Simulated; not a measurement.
The parent structure is Ni in the fcc (Cu type) structure (space group Fm-3m, No. 225; a = 3.521 Å; ferromagnetic; relaxed with 0.1 eV smearing). Axes: x, y, z lie along the cube axes.

Calculations: PBE, scalar-relativistic without spin-orbit coupling.

A first run, uniaxial strain ε_xx = +1.19 %, gives secant values C11 ≈ 270 GPa and C12 ≈ 150 GPa from its stress. A second run applies isotropic strain +1.14 %.

Q: What does linear elasticity predict for the bulk modulus −ΔP/(ΔV/V₀) in the second run, and what does the run give?

A: Linear elasticity: (C11 + 2 C12)/3 = 190 GPa. The run gives 180 GPa; any difference comes from nonlinear terms at these strains and numerical noise.

Other magnetic orders, which the real material may have, were not ruled out. No phonon test of stability was made.
